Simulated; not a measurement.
**Zinc-blende BN under stress (Imm2): band-edge transport data**

Input:

```
CELL_PARAMETERS angstrom
     -0.02445     1.77769     1.81442
      1.77769    -0.02445     1.81442
      1.75324     1.75324     0.00000
ATOMIC_POSITIONS crystal
  B  0.99950 0.99950 0.00050
  N  0.25050 0.25050 0.24950
```

Level of theory: r2SCAN, rigid bands (plane waves, PAW, scalar-relativistic). Condition of this run: uniaxial stress along [110] of 27 GPa (compression positive) (the target of the relaxation). Geometry: cell and atoms relaxed with PBEsol, then loaded as said.

* **band gap**: 4.73 eV
* **electron conductivity mass (300 K, dilute)**: 0.44 (x), 0.44 (y), 0.30 (z) mₑ
* **hole conductivity mass (300 K, dilute)**: 0.53 (x), 0.53 (y), 0.59 (z) mₑ, from the diagonal of the conductivity tensor along the cubic axes; a large xy term makes holes much lighter along [110], the stress axis, than along [1-10]
* **effective density of states N_c (300 K)**: 1.4e19 cm⁻³
* **effective density of states N_v (300 K)**: 2.0e19 cm⁻³
* **density-of-states mass, electrons**: 0.68 mₑ
* **density-of-states mass, holes**: 0.87 mₑ
* **Seebeck coefficient, n-type 1e19 cm⁻³, 300 K**: -247 μV/K
* **best n-type power factor at 300 K for τ = 10 fs (best axis; densities from 1e16 to 1e21 cm⁻³ tried, whether or not they can be reached)**: 7.4 μW/(cm·K²) at 3e19 cm⁻³
* **Seebeck coefficient, p-type 1e19 cm⁻³, 300 K**: 279 μV/K

Rigid bands; masses and Seebeck coefficients take one relaxation time τ for all states and one kind of carrier; polarons and phonon drag are left out. Spin-orbit coupling is left out. Geometry: cell and atoms relaxed with PBEsol.
